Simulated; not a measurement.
Take Cu in the fcc (Cu type) structure (space group Fm-3m, No. 225; a = 3.630 Å; relaxed with 0.1 eV smearing) as the base. Axes: x, y, z lie along the cube axes.

Calculations: unnamed code, PBE, PAW, cutoff 420 eV, without spin-orbit coupling.

One thing is altered: tensor shear ε_xy = −1.52 % (engineering shear γ = -0.0304); the atoms relax in the strained cell.

Predict the stress tensor and what it implies for the stiffness.

Stress of the strained cell less that of the base (GPa, compression positive):
```
    0.2     2.4     0.0
    2.4     0.2     0.0
    0.0     0.0     0.0
```

Then −Δσ/γ with γ = 2ε = -0.0304 gives secant stiffness values (nonlinear terms included at this strain): C66 ≈ 79 GPa.

Whether these cells are dynamically stable was not tested. The final runs are not spin-polarised.
